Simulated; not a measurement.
zinc blende ZnTe, the quasi-harmonic free energy with DFT at the LDA level. Dynamical quadrupoles are not included, which affects long acoustic waves in this non-centrosymmetric crystal.

```
T (K)  α_L (10⁻⁶/K)  C_P (J/mol/K)  bulk modulus B_T (GPa)     γ
-----  ------------  -------------  ----------------------  ----
150             6.5           43.1                    53.9  0.79
250             7.9           47.4              (withheld)  0.87
350             8.5           48.9              (withheld)  0.90
550             9.3           50.0                    49.9  0.93
600             9.4           50.2                    49.4  0.93
750             9.9           50.6                    47.9  0.95
900            10.4           51.0                    46.4  0.97
950            10.5           51.1                    45.9  0.97
```

Question: Some entries are withheld; supply them.

Answer: 
- 250, bulk modulus B_T (GPa): 52.9
- 350, bulk modulus B_T (GPa): 51.9

Whether this phase is the stable one at each condition was not tested.
